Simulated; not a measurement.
Hg (R-3m, No. 166), treated with PBE-D3(BJ) (plane waves, PAW).

Input:

Input:
```yaml
crystal:
  lattice:
    - [2.4278416632, -1.8005883611, -0.0487479712]
    - [2.4278416632, 1.8005883611, -0.0487479712]
    - [1.1495685918, 0.0, 2.7959617317]
  atoms:
    - { symbol: Hg, position: [0.0, 0.0, 0.0] }
basis:
  ecutwfc: 520
  ecutrho_ratio: 4
  xc_grid: 2
kpoints:
  mp_grid: { grid: [20, 20, 20] }
hamiltonian:
  xc: pbe
  dispersion: d3bj
  pseudopotentials: { kind: paw }
scf:
  occupations: { method: fermi_dirac, width: 0.05 }
output:
  forces: false
  stress: true
  eigenvalues: true
relax:
  f_tol: 0.004
  escape_saddle: false
  max_steps: 80
  cell: { stress_tol: 0.02, fix: [volume] }
```

The run printed, among other lines:

```
Relaxation: its limit of steps is 80 (relax.max_steps)
Crystal: 1 atoms, lattice volume = 24.647 Å³
Basis set: ecut = 520 eV, 669 PW (Γ), exchange–correlation on 48×48×48 points (8 copies of the dense FFT grid, shifted against one another)
Bands: 14, of which v1, the nominal top of the filled ones, is band 10 counted from 1 (9 counted from 0)
Symmetry: 12 space group operations
Space group: R-3m (ITA 166), of the structure as read, at distance tolerance 2.9e-5 Å
k-points: 781 of 8000
Functional: x = pbe(κ = 0.804, μ = 0.2195149727645171), c = pbe(β = 0.06672455060314922)
SCF iter   1: F=—  HF=-13813.833962 eV  |F-HF|=—  |Δ(HF+E_count)|=         —  Δρ=8.60e-4  dr2=6.91e-5
SCF iter   2: F=—  HF=-13813.834442 eV  |F-HF|=—  |Δ(HF+E_count)|=   4.80e-4  Δρ=5.14e-4  dr2=3.52e-5
  ...
SCF 1 converged in 6 iterations: F = -13813.834468 eV  dr2 = 5.67e-10
Crystal: 1 atoms, lattice volume = 24.647 Å³
Basis set: ecut = 520 eV, 657 PW (Γ), exchange–correlation on 48×48×48 points (8 copies of the dense FFT grid, shifted against one another)
Initial density: handed on by an earlier stage of this run
SCF 2 converged in 3 iterations: F = -13813.834569 eV  dr2 = 2.43e-8
Crystal: 1 atoms, lattice volume = 24.647 Å³
SCF 3 converged in 4 iterations: F = -13813.834756 eV  dr2 = 6.29e-9
Crystal: 1 atoms, lattice volume = 24.647 Å³
SCF iter   4: F=—  HF=-13813.834759 eV  |F-HF|=—  |Δ(HF+E_count)|=  2.73e-11  Δρ=1.98e-7  dr2=5.40e-12
SCF iter   5: F=-13813.834759 eV  HF=-13813.834759 eV  |F-HF|=0.00e0  |Δ(HF+E_count)|=  2.18e-11  Δρ=3.95e-8  dr2=9.67e-14
SCF 4 converged in 5 iterations: F = -13813.834759 eV  dr2 = 9.67e-14
SCF converged after 5 iterations
Free energy (F): -13813.834759 eV
Internal energy: -13813.832214 eV  (E = F + TS)
E sigma→0 (E₀):  -13813.833486 eV
Fermi energy:    14.089780 eV
--- Forces (eV/Å), atoms counted from 1 ---
  atom   1  Hg    -0.00000000     0.00000000    -0.00000000
--- Stress (GPa, compression-positive) ---
        0.503394      -0.000000       0.007136
       -0.000000       0.487513      -0.000000
        0.007136      -0.000000       0.490720
  P = ⅓ Tr σ = 0.4939 GPa (4.939 kbar)
```

The cell is one volume of an energy–volume scan, off the minimum.

Note: the relaxation could not lower the start's symmetry, so the cell can be a saddle point above a distorted one.

The program is a quantum-chemistry and plane-wave code.
